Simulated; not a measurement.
Consider MgTe in the zinc blende structure (space group F-43m, No. 216; a = 6.439 Å). Axes: x, y, z lie along the cube axes.

Calculations: PBEsol, PAW, 420 eV (no spin-orbit coupling).

For the base:

| Quantity | Value |
|---|---|
| Pressure | -0.01 GPa |
| Volume per atom | 33.38 Å³ |
| Electron mass | 0.16 mₑ (at Γ) |

One thing is altered: compressive biaxial strain of 0.42 % in the plane normal to [111], as in epitaxy on a mismatched substrate; the out-of-plane cell vector and the atoms relax.

**Question.** Estimate the effect on the pressure, volume per atom and electron mass.

**Answer.** The pressure (mean of the normal stresses, compression positive) increases by 0.18 GPa, from -0.01 GPa to 0.17 GPa; the volume per atom falls by 0.17 Å³ (33.38 Å³ → 33.21 Å³); the electron mass stays 0.16 mₑ (at Γ).

With Te present, leaving out spin-orbit coupling can change the band edges. The levels and masses belong to the bands next to the band gap. Masses are band curvatures over ±0.01 Å⁻¹ around the edge. No phonon test of stability was made.
